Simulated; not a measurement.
BN: response to strain

Take BN in the h-BN type structure (space group P6_3/mmc, No. 194; layered, stacked along the Cartesian z axis) as the base.

```xyz
4
Lattice="2.5064 0.0000 0.0000 -1.2532 2.1706 0.0000 0.0000 0.0000 6.6138" Properties=species:S:1:pos:R:3 pbc="T T T"
B      0.0000     1.4471     1.6535
B      1.2532     0.7235     4.9604
N      0.0000     1.4471     4.9604
N      1.2532     0.7235     1.6535
```

Cartesian axes are those of the cell as printed.

Strains are applied to the cell and any free atomic positions relax.

Method: PBE-D3(BJ) (plane waves to 420 eV, PAW, scalar-relativistic without spin-orbit coupling).

Candidates:
(a) strain tensor (xx, yy, zz, yz, xz, xy) = (+0.88, −0.76, +1.24, −0.90, +1.73, +0.53) %
(b) tensor shear ε_xy = +3.00 %
(c) tensor shear ε_yz = +1.59 %
(d) uniaxial strain ε_yy = −1.39 %

Notes on the quantities. energy relative to the base: free energy F.

Q: Order them by energy relative to the base, lowest first.

A: (c) tensor shear ε_yz = +1.59 % (+0.1 meV/atom), (a) strain tensor (xx, yy, zz, yz, xz, xy) = (+0.88, −0.76, +1.24, −0.90, +1.73, +0.53) % (+3.9 meV/atom), (d) uniaxial strain ε_yy = −1.39 % (+4.9 meV/atom), (b) tensor shear ε_xy = +3.00 % (+34 meV/atom)

Whether these cells are dynamically stable was not tested.

The program is a quantum-chemistry and plane-wave code.
